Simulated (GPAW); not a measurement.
```
CELL_PARAMETERS angstrom
      2.91873     0.00000     0.00000
      0.00000     2.91873     0.00000
      0.00000     0.00000     2.91873
ATOMIC_POSITIONS crystal
  Al 0.50000 0.50000 0.51713
  Fe 0.00000 0.00000 0.00000
```

Method of the run: LDA (Perdew-Wang 92), GPAW PAW datasets LDA (gpaw-data 1.0.1) (plane waves; GPAW).

The set-up and first iterations of a GPAW log for FeAl (P4mm, 2 atoms in the cell):

```
Input parameters:
  convergence: {forces: 0.001}
  kpts: {gamma: True,
         size: (8, 8, 8)}
  maxiter: 100
  mode: {ecut: 850.0,
         name: pw}
  nbands: -6
  occupations: {fixmagmom: False,
                name: fermi-dirac,
                width: 1.0}
  symmetry: {symmorphic: False,
             tolerance: 0.0005}

species:
  Al:
    name: Aluminium
    Z: 13.0
    valence: 3
    core: 10
    charge: 0.0
    file: Al.LDA.gz

    # Using partial waves for Al as LCAO basis

  Fe:
    name: Iron
    Z: 26.0
    valence: 8
    core: 18
    charge: 0.0
    file: Fe.LDA.gz

    # Using partial waves for Fe as LCAO basis

Reference energy: -41136.360678  # eV

Spin-paired calculation

Convergence criteria:
 Maximum [total energy] change in last 3 cyles: 0.0005 eV / valence electron
 Maximum integral of absolute [dens]ity change: 0.0001 electrons / valence electron
 Maximum integral of absolute [eigenst]ate change: 4e-08 eV^2 / valence electron
   [... lines left out ...]
  Cutoff energy: 850.000 eV
  Number of coefficients (min, max): 1365, 1420
  Pulay-stress correction: 0.000000 eV/Ang^3 (de/decut=0.000000)

Occupation numbers: Fermi-Dirac:
  width: 1.0000  # eV

Eigensolver

Densities:
  Coarse grid: 20*20*20 grid
  Fine grid: 40*40*40 grid
  Total Charge: 0.000000

Density mixing:
  Method: separate
  Backend: pulay
  Linear mixing parameter: 0.05
  old densities: 5
  Damping of long wavelength oscillations: 50

Hamiltonian:
  XC and Coulomb potentials evaluated on a 40*40*40 grid
  External potential:
    NoExternalPotential

Number of atoms: 2
Number of atomic orbitals: 13
Number of bands in calculation: 11
Number of valence electrons: 11
Bands to converge: occupied

Density initialized from atomic densities
  11 bands from LCAO basis set

Atomic positions and initial magnetic moments

Positions:
   0 Al     1.459365    1.459365    1.509366    ( 0.0000,  0.0000,  0.0000)
   1 Fe     0.000000    0.000000    0.000000    ( 0.0000,  0.0000,  0.0000)

Unit cell:
           periodic     x           y           z      points  spacing
  1. axis:    yes    2.918730    0.000000    0.000000    20     0.1459
  2. axis:    yes    0.000000    2.918730    0.000000    20     0.1459
  3. axis:    yes    0.000000    0.000000    2.918730    20     0.1459

  Lengths:   2.918730   2.918730   2.918730
  Angles:   90.000000  90.000000  90.000000

Effective grid spacing dv^(1/3) = 0.1459
     iter     time        total  log10-change:
                         energy   eigst   dens  force
iter:   1 --:--:--   -15.457003
iter:   2 --:--:--   -15.497510   -0.13  -1.32
iter:   3 --:--:--   -15.481560   -0.88  -1.32
iter:   4 --:--:--   -15.511487   -1.00  -1.36
iter:   5 --:--:--   -15.517677   -1.27  -1.57
iter:   6 --:--:--   -15.479807   -2.60  -1.75
iter:   7 --:--:--   -15.463220   -2.30  -1.94
iter:   8 --:--:--   -15.462355   -3.12  -2.43
iter:   9 --:--:--   -15.462470c  -3.69  -2.95
iter:  10 --:--:--   -15.462638c  -4.10  -3.03
iter:  11 --:--:--   -15.462416c  -4.23  -3.14
iter:  12 --:--:--   -15.462330c  -4.57  -3.73
iter:  13 --:--:--   -15.462211c  -4.32  -3.80
iter:  14 --:--:--   -15.462149c  -4.39  -3.97
iter:  15 --:--:--   -15.462099c  -4.48  -3.95
iter:  16 --:--:--   -15.462046c  -4.36  -4.02c
iter:  17 --:--:--   -15.461981c  -4.70  -4.11c
iter:  18 --:--:--   -15.461942c  -4.69  -4.17c
iter:  19 --:--:--   -15.461885c  -4.60  -4.22c
iter:  20 --:--:--   -15.461855c  -4.94  -4.48c
```

Problem. Will this run converge, and how will it end?

Solution. The run ended unconverged after 100 iterations. The total energy and density met their criteria, but the eigenstate change was still above its limit of 4e-08 eV^2 per valence electron. It gives no final result for the task that was set. The log goes on:

```
   [... 76 lines left out ...]
iter:  97 --:--:--   -15.461518c  -6.78  -6.79c
iter:  98 --:--:--   -15.461518c  -7.09  -6.64c
iter:  99 --:--:--   -15.461518c  -6.93  -6.60c
iter: 100 --:--:--   -15.461518c  -7.15  -6.53c

Did not converge!

Here are some tips:

1) Make sure the geometry and spin-state is physically sound.
2) Use less aggressive density mixing.
3) Solve the eigenvalue problem more accurately at each scf-step.
4) Use a smoother distribution function for the occupation numbers.
5) Try adding more empty states.
6) Use enough k-points.
7) Don't let your structure optimization algorithm take too large steps.
8) Solve the Poisson equation more accurately.
9) Better initial guess for the wave functions.

See details here:

    https://gpaw.readthedocs.io/documentation/convergence.html
Traceback (most recent call last):
   [... frames left out ...]
gpaw.KohnShamConvergenceError: Did not converge!  See text output for help.
```

The starting cell has typed, rounded lattice constants, without a prior relaxation at this level. Its lattice was rescaled by up to half a per cent. One atom was moved a little off its site on purpose.

The run was DFT LDA (Perdew-Wang 92), plane waves, GPAW PAW datasets LDA (gpaw-data 1.0.1). Main settings of its input:

- mode: pw
- ecut: 850 eV
- xc: LDA
- kpts: 8 8 8
- mesh shift (steps): 0 0 0
- occupations.name: fermi-dirac
- occupations.width: 1 eV
- nbands: -6
- convergence.forces: 0.001 eV/Å
- symmetry.symmorphic: false
- symmetry.tolerance: 0.0005
- maxiter: 100
